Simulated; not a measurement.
Base system: Pt in the fcc (Cu type) structure (space group Fm-3m, No. 225; a = 3.940 Å).

Structures relaxed with r2SCAN, spin-orbit coupling left out.

Base:

Simulated powder pattern, Mo Kα, λ = 0.71073 Å (kinematic, ideal powder, no thermal factors, no anomalous dispersion; the 8 strongest lines at most, above 2 %, up to 2θ = 40°):

```json
[
 {"2θ (°)": "17.97", "I/Imax (%)": "100", "hkl": "(111)"},
 {"2θ (°)": "20.78", "I/Imax (%)": "51", "hkl": "(200)"},
 {"2θ (°)": "29.56", "I/Imax (%)": "38", "hkl": "(220)"},
 {"2θ (°)": "34.81", "I/Imax (%)": "46", "hkl": "(311)"},
 {"2θ (°)": "36.41", "I/Imax (%)": "13", "hkl": "(222)"}
]
```

Modification: a fraction x = 0.667 of the Pt sites is given to Os, ordered in a cell of 3 atoms (starting symmetry I4/mmm) and fully relaxed.

Starting cell:

```
Os2Pt
1.0
    0.00000    -1.93440    -1.93440
    0.00000    -1.93440     1.93440
   -5.80321     1.93440     0.00000
Os Pt
2 1
Direct
  0.00000   0.00000   0.00000
  0.33333   0.33333   0.66667
  0.66667   0.66667   0.33333
```

After the change:

Simulated powder pattern, Mo Kα, λ = 0.71073 Å (kinematic, ideal powder, no thermal factors, no anomalous dispersion; the 8 strongest lines at most, above 2 %, up to 2θ = 40°):

```json
[
 {"2θ (°)": "18.31", "I/Imax (%)": "100", "hkl": "(103)"},
 {"2θ (°)": "21.00", "I/Imax (%)": "17", "hkl": "(006)"},
 {"2θ (°)": "21.25", "I/Imax (%)": "34", "hkl": "(110)"},
 {"2θ (°)": "30.05", "I/Imax (%)": "24", "hkl": "(116)"},
 {"2θ (°)": "30.23", "I/Imax (%)": "13", "hkl": "(200)"},
 {"2θ (°)": "35.25", "I/Imax (%)": "13", "hkl": "(109)"},
 {"2θ (°)": "35.57", "I/Imax (%)": "30", "hkl": "(213)"},
 {"2θ (°)": "37.10", "I/Imax (%)": "12", "hkl": "(206)"}
]
```

The indices refer to each structure's own conventional cell; one index is shown for lines that coincide. The space group is now I4/mmm (No. 139).

Each cell is one ordered arrangement of few atoms, which overstates ordering effects compared with a random alloy. Stability against distortions was not tested. All final runs are without spin polarisation.
